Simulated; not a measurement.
A free linear chain of Ru atoms, stretched and compressed along its axis from its relaxed period of 4.403 Å, which holds two equally spaced atoms, with atoms relaxed at each length.

Level of theory: PBE (plane waves to 420 eV, PAW). Mesh 1×1×66. Collinear spin, started with parallel moments, and moments remain. Periodic along z alone, with about 11 Å of vacuum beside it. A hypothetical model. Only distortions within the start's symmetry and period were free. Pairing along the axis, which can open a gap, is among the distortions not tried. No Hubbard term is applied. Fermi–Dirac width 0.02 eV. Buckling under compression is shut out by symmetry and the short period. Energies are free energies at a Fermi–Dirac width of 0.02 eV, from the unstrained cell.

```tsv
strain (%)	energy (meV a period)	axial force (nN)
-3.0	+92	-2.35
-1.5	+22	-1.08
0.0	0	0.00
+1.5	+20	+0.92
+3.0	+74	+1.70
```

The slope of the force at zero strain is 67 nN.
